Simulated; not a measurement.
Levels about the gap of amorphous Zr20O42Ti (63 atoms in a cell of 810 Å³, 5.21 g/cm³; zone centre alone, so wide bands show as single levels with stretches between that a denser mesh fills), at the geometry that PBE relaxed, where it gives -1.7 GPa on a denser mesh. The participation number counts the atoms over which a state spreads; weights are charges in smoothed Voronoi cells. The levels come from a single point, so bond lengths are those of that geometry. Method of the levels: PBE, scalar-relativistic without spin-orbit coupling. Sampling: the zone centre alone; Fermi-Dirac width 0.02 eV; no spin polarisation. At PBE the lowest empty levels are localised about the Ti atom, while the highest filled level is an O state spread over some nine atoms.

A CHGNet melt-quench gave the starting glass, which DFT then relaxed. O atoms were pushed apart under 1.9 Å during the dynamics, to hinder bonds among them. The hot cell started wider than the set density and was brought back towards it in steps. It is the lowest in DFT energy of 2 quenches. It is a model cell: composition and starting density were chosen by hand, and all elements were melted together. No dispersion term was used. Its density started from a set value of 5.21 and ended at 5.21 g/cm³. The simulated quench (nominally 300 K/ps over its main leg) is rapid and tends to freeze in more defects than a deposited or slowly cooled glass has. Values belong to this one cell and scatter from quench to quench. The volume was held where the preparation left it and the shape relaxed, at a PBE pressure of -1.7 GPa (tension). Stress components on the final sampling reach 1.7 GPa.

| E - E(highest filled), eV | filling | participation number | largest on | weight O | weight Zr | weight Ti |
|---|---|---|---|---|---|---|
| -0.38 | filled | 23.7 | O, 3 neighbours | 0.94 | 0.05 | 0.00 |
| -0.37 | filled | 22.0 | O, 2 neighbours | 0.94 | 0.05 | 0.01 |
| -0.32 | filled | 18.7 | O, 2 neighbours | 0.95 | 0.05 | 0.00 |
| -0.29 | filled | 23.1 | O, 2 neighbours | 0.94 | 0.06 | 0.00 |
| -0.22 | filled | 14.4 | O, 3 neighbours | 0.95 | 0.05 | 0.00 |
| -0.13 | filled | 12.6 | O, 3 neighbours | 0.96 | 0.04 | 0.00 |
| 0.00 | filled | 8.7 | O, 3 neighbours | 0.95 | 0.05 | 0.00 |
| 3.17 | empty | 3.1 | Ti, 5 neighbours | 0.26 | 0.18 | 0.56 |
| 3.25 | empty | 2.6 | Ti, 5 neighbours | 0.23 | 0.16 | 0.61 |
| 3.42 | empty | 7.4 | Ti, 5 neighbours | 0.31 | 0.35 | 0.34 |
| 3.60 | empty | 20.6 | Ti, 5 neighbours | 0.32 | 0.55 | 0.13 |
| 3.65 | empty | 24.9 | Zr, 6 neighbours | 0.34 | 0.60 | 0.07 |
| 3.77 | empty | 17.4 | Zr, 7 neighbours | 0.32 | 0.57 | 0.12 |
| 3.81 | empty | 33.3 | Zr, 7 neighbours | 0.33 | 0.65 | 0.01 |

Most localised among these is the empty level at +3.25 eV, on a Ti atom, which has 5 neighbours (O 1.84 Å, O 1.85 Å, O 1.92 Å, O 2.02 Å, O 2.03 Å).
